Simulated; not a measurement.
Starting structure for a constructed model of the (0001) surface of wurtzite AlN, Al-terminated, 2x2 Mg adatom at T4 (bottom of the slab: 3 H on 4 bottom sites).

```yaml
crystal:
  lattice:
    - [6.26051, 0.00000, 0.00000]
    - [-3.13025, 5.42176, 0.00000]
    - [0.00000, 0.00000, 30.00000]
  atoms:
    - { symbol: N, position: [0.33333, 0.16667, 0.30694] }
    - { symbol: N, position: [0.83333, 0.16667, 0.30694] }
    - { symbol: N, position: [0.33333, 0.66667, 0.30694] }
    - { symbol: N, position: [0.83333, 0.66667, 0.30694] }
    - { symbol: Al, position: [0.16667, 0.33333, 0.32676] }
    - { symbol: Al, position: [0.66667, 0.33333, 0.32676] }
    - { symbol: Al, position: [0.16667, 0.83333, 0.32676] }
    - { symbol: Al, position: [0.66667, 0.83333, 0.32676] }
    - { symbol: N, position: [0.16667, 0.33333, 0.39058] }
    - { symbol: N, position: [0.66667, 0.33333, 0.39058] }
    - { symbol: N, position: [0.16667, 0.83333, 0.39058] }
    - { symbol: N, position: [0.66667, 0.83333, 0.39058] }
    - { symbol: Al, position: [0.33333, 0.16667, 0.41039] }
    - { symbol: Al, position: [0.83333, 0.16667, 0.41039] }
    - { symbol: Al, position: [0.33333, 0.66667, 0.41039] }
    - { symbol: Al, position: [0.83333, 0.66667, 0.41039] }
    - { symbol: N, position: [0.33333, 0.16667, 0.47421] }
    - { symbol: N, position: [0.83333, 0.16667, 0.47421] }
    - { symbol: N, position: [0.33333, 0.66667, 0.47421] }
    - { symbol: N, position: [0.83333, 0.66667, 0.47421] }
    - { symbol: Al, position: [0.16667, 0.33333, 0.49403] }
    - { symbol: Al, position: [0.66667, 0.33333, 0.49403] }
    - { symbol: Al, position: [0.16667, 0.83333, 0.49403] }
    - { symbol: Al, position: [0.66667, 0.83333, 0.49403] }
    - { symbol: N, position: [0.16667, 0.33333, 0.55785] }
    - { symbol: N, position: [0.66667, 0.33333, 0.55785] }
    - { symbol: N, position: [0.16667, 0.83333, 0.55785] }
    - { symbol: N, position: [0.66667, 0.83333, 0.55785] }
    - { symbol: Al, position: [0.33333, 0.16667, 0.57766] }
    - { symbol: Al, position: [0.83333, 0.16667, 0.57766] }
    - { symbol: Al, position: [0.33333, 0.66667, 0.57766] }
    - { symbol: Al, position: [0.83333, 0.66667, 0.57766] }
    - { symbol: N, position: [0.33333, 0.16667, 0.64148] }
    - { symbol: N, position: [0.83333, 0.16667, 0.64148] }
    - { symbol: N, position: [0.33333, 0.66667, 0.64148] }
    - { symbol: N, position: [0.83333, 0.66667, 0.64148] }
    - { symbol: Al, position: [0.16667, 0.33333, 0.66130] }
    - { symbol: Al, position: [0.66667, 0.33333, 0.66130] }
    - { symbol: Al, position: [0.16667, 0.83333, 0.66130] }
    - { symbol: Al, position: [0.66667, 0.83333, 0.66130] }
    - { symbol: H, position: [0.33333, 0.16667, 0.27094] }
    - { symbol: H, position: [0.83333, 0.16667, 0.27094] }
    - { symbol: H, position: [0.33333, 0.66667, 0.27094] }
    - { symbol: Mg, position: [0.33333, 0.16667, 0.72906] }
```

Computed with PBE (plane waves to 420 eV, PAW).

Model: 44-atom slab, 13.7 Å thick at the start with caps and adatoms (thin: gaps and levels are the slab's own), 4x4x1 mesh, Fermi-Dirac 0.025 eV, dipole correction, 8 atoms held, the rest relaxed; held to the start's symmetry, so lower structures may exist; spin-polarised, no spin-orbit, no U. Held atoms (counted from 1): 9, 10, 11, 12, 13, 14, 15, 16.

Task: Which atoms move most when this structure relaxes, how far, and what energy is gained?

Result: the energy falls by 0.66 eV. The run ends with a moment of 1.0 μB a cell, a value that depends on the mesh. In PBE it is, or lies within 0.01 eV a 1x1 cell of, the lowest of the 2 structures of its composition computed so far; subsurface sites and larger cells were not tried. Moves over a fifth of the largest (Å, atoms counted from 1):

| atom | Δx | Δy | Δz |
|---|---|---|---|
| Mg44 | 0.00 | 0.00 | 0.25 |
| Al6 | 0.00 | 0.08 | 0.00 |
| Al7 | -0.07 | -0.04 | 0.00 |
| Al8 | 0.07 | -0.04 | 0.00 |
| Al37 | 0.03 | -0.02 | 0.07 |
| Al38 | -0.03 | -0.02 | 0.07 |
| Al39 | 0.00 | 0.03 | 0.07 |
| H41 | -0.01 | 0.01 | 0.08 |
| H42 | 0.01 | 0.01 | 0.08 |
| H43 | 0.00 | -0.01 | 0.08 |
| N33 | 0.00 | 0.00 | -0.07 |

Path of the relaxation:

```csv
step,E − E_final (eV)
1,0.660
2,0.101
3,0.005
4,0.001
5,0.000
6,0.000
```
